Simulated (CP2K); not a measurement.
Worked example: self-consistent single point of LiLaO3 (Pm-3m, 5 atoms in the cell) in CP2K.

Level of theory: LDA (Pade form), GPW, DZVP-MOLOPT-SR-GTH basis, GTH-PADE potentials (GTH_POTENTIALS) (CP2K).

```xyz
5
Lattice="3.8226 0.0000 0.0000 0.0000 3.8226 0.0000 0.0000 0.0000 3.8226" Properties=species:S:1:pos:R:3 pbc="T T T"
Li     1.9113     1.9113     1.9113
La     0.0000     0.0000     0.0000
O      1.9113     1.9113     0.0000
O      0.0000     1.9113     1.9113
O      1.9113     0.0000     1.9113
```

Reference input (self-consistent single point, DFT PBEsol, GPW, DZVP-MOLOPT-SR-GTH basis, GTH-PBE potentials (GTH_POTENTIALS)): CUTOFF = 500 Ry; REL_CUTOFF = 40 Ry; SMEAR/METHOD = FERMI_DIRAC; ELECTRONIC_TEMPERATURE = 1160.45 K; KPOINTS/SCHEME = MONKHORST-PACK 6 6 6; GAMMA_CENTERED = T; XC_FUNCTIONAL = PBE:PBESOL; Li/BASIS_SET = DZVP-MOLOPT-SR-GTH; Li/POTENTIAL = GTH-PBE-q3; La/BASIS_SET = DZVP-MOLOPT-SR-GTH; La/POTENTIAL = GTH-PBE-q11; O/BASIS_SET = DZVP-MOLOPT-SR-GTH. This run's input differs from it in these lines:

```diff
@@ -45,6 +45,3 @@
     &XC
-      &XC_FUNCTIONAL
-        &PBE
-          PARAMETRIZATION PBESOL
-        &END PBE
+      &XC_FUNCTIONAL PADE
       &END XC_FUNCTIONAL
@@ -81,3 +78,3 @@
       BASIS_SET DZVP-MOLOPT-SR-GTH
-      POTENTIAL GTH-PBE-q3
+      POTENTIAL GTH-PADE-q3
     &END KIND
@@ -85,3 +82,3 @@
       BASIS_SET DZVP-MOLOPT-SR-GTH
-      POTENTIAL GTH-PBE-q11
+      POTENTIAL GTH-PADE-q11
     &END KIND
@@ -89,3 +86,3 @@
       BASIS_SET DZVP-MOLOPT-SR-GTH
-      POTENTIAL GTH-PBE-q6
+      POTENTIAL GTH-PADE-q6
     &END KIND
```

Output (repeated stretches shortened):

```
 SCF WAVEFUNCTION OPTIMIZATION

  Step     Update method      Time    Convergence         Total energy    Change
     1 NoMix/Diag. 0.20E+00      -     1.01783005       -87.8382153692 -8.78E+01
     2 Broy./Diag. 0.20E+00      -     0.04583819       -85.0784004012  2.76E+00
     3 Broy./Diag. 0.20E+00      -     0.11911192       -86.5592256495 -1.48E+00
     4 Broy./Diag. 0.20E+00      -     0.02459424       -87.7034105646 -1.14E+00
     5 Broy./Diag. 0.20E+00      -     0.02422578       -87.1800037815  5.23E-01
     6 Broy./Diag. 0.20E+00      -     0.01104766       -87.3488059368 -1.69E-01
   [... 8 lines left out ...]
    15 Broy./Diag. 0.20E+00      -     0.00001460       -87.3269488729 -5.38E-05
    16 Broy./Diag. 0.20E+00      -     0.00000110       -87.3269135285  3.53E-05
    17 Broy./Diag. 0.20E+00      -     0.00000238       -87.3269156756 -2.15E-06
    18 Broy./Diag. 0.20E+00      -     0.00000014       -87.3269190956 -3.42E-06
  *** SCF run converged in    18 steps ***

  Overlap energy of the core charge distribution:               0.00000000000049
  Self energy of the core charge distribution:               -193.18383883895305
  Core Hamiltonian energy:                                     47.76653767982953
  Hartree energy:                                              74.46323665840180
  Exchange-correlation energy:                                -16.36571760032451
  Electronic entropic energy:                                  -0.00713699436806
  Fermi energy:                                                 0.24410440342441

  Total energy:                                               -87.32691909555142
  Total energy (extrapolated to T->0):                        -87.32335059836738

   [... lines left out ...]

 STRESS| Analytical stress tensor [bar]
 STRESS|                        x                   y                   z
 STRESS|      x       -1.07313074437E+05  -9.71241526584E-05  -9.71155553431E-05
 STRESS|      y       -9.71241526584E-05  -1.07313071101E+05  -9.71197339294E-05
 STRESS|      z       -9.71155553431E-05  -9.71197339294E-05  -1.07313144933E+05
 STRESS| 1/3 Trace                                            -1.07313096823E+05
```

The run converged in 18 iterations. It was done without spin polarisation. Li⁺ and La³⁺ can't supply enough electrons to fill the O 2p shells, so the holes left there could carry moments, which weren't tested. Against the reference run the pressure goes from -5.65 to -10.73 GPa.

The starting cell comes from a database of computed structures (which also holds hypothetical and non-ambient phases and stackings), without a prior relaxation at this level. Values carry the incompleteness of an atom-centred basis. With a pressure of about -11 GPa the cell is away from its equilibrium volume at this level.

Cost on one core of a shared machine: roughly 90 s.
